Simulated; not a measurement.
**Response to strain in KNbO3**

The reference is KNbO$_{3}$ in the cubic perovskite structure (space group Pm-3m, No. 221).

```
CELL_PARAMETERS angstrom
      3.99620     0.00000     0.00000
      0.00000     3.99620     0.00000
      0.00000     0.00000     3.99620
ATOMIC_POSITIONS crystal
  K  0.00000 0.00000 0.00000
  Nb 0.50000 0.50000 0.50000
  O  0.00000 0.50000 0.50000
  O  0.50000 0.50000 0.00000
  O  0.50000 0.00000 0.50000
```

Cartesian axes are those of the cell as printed.

Strains are applied to the cell and any free atomic positions relax; under biaxial strain the out-of-plane vector relaxes too.

Method: r2SCAN, PAW, cutoff 500 eV, no spin-orbit coupling.

Candidates:
(a) isotropic strain +1.50 %
(b) biaxial strain +0.66 %, plane normal [001], relaxed out of plane
(c) biaxial strain +1.98 %, plane normal [001], relaxed out of plane
(d) strain tensor (xx, yy, zz, yz, xz, xy) = (+2.86, +1.15, −1.99, +1.13, −0.43, +0.83) %
(e) isotropic strain +5.32 %

Notes on the quantities. energy relative to the base: free energy F.

Question: Order them by energy relative to the base, highest first.

Answer: (e) isotropic strain +5.32 % (+165 meV/atom), (d) strain tensor (xx, yy, zz, yz, xz, xy) = (+2.86, +1.15, −1.99, +1.13, −0.43, +0.83) % (+22 meV/atom), (a) isotropic strain +1.50 % (+15 meV/atom), (c) biaxial strain +1.98 %, plane normal [001], relaxed out of plane (+14 meV/atom), (b) biaxial strain +0.66 %, plane normal [001], relaxed out of plane (+1.6 meV/atom)

No phonon test of stability was made. Many cubic perovskites are stable only at high temperature; tilts and polar distortions were not tested. This is not the structure that KNbO3 has at room temperature and ambient pressure.
